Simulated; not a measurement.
## AlN, thickness series

The parent structure is AlN in the zinc blende structure (space group F-43m, No. 216; a = 4.403 Å). Axes: x, y, z lie along the cube axes.

Free-standing slabs (2 atom(s) a layer) normal to [110] with 15 Å of vacuum; in-plane cell held at bulk.

Method: PBE (plane waves to 420 eV, PAW, no spin-orbit coupling).

Candidates:
(a) 6 layers
(b) 1 layer
(c) 3 layers
(d) 2 layers
(e) 5 layers

Before the change:

```
Quantity    Value
--------  -------
Band gap  3.31 eV
```

Question: Order them by band gap, lowest first.

Answer: (b) 1 layer (1.21 eV), (c) 3 layers (1.59 eV), (e) 5 layers (2.28 eV), (a) 6 layers (2.57 eV), (d) 2 layers (2.86 eV)

Whether these cells are dynamically stable was not tested. This is not the structure that AlN has at room temperature and ambient pressure.

The program is an electronic-structure code.
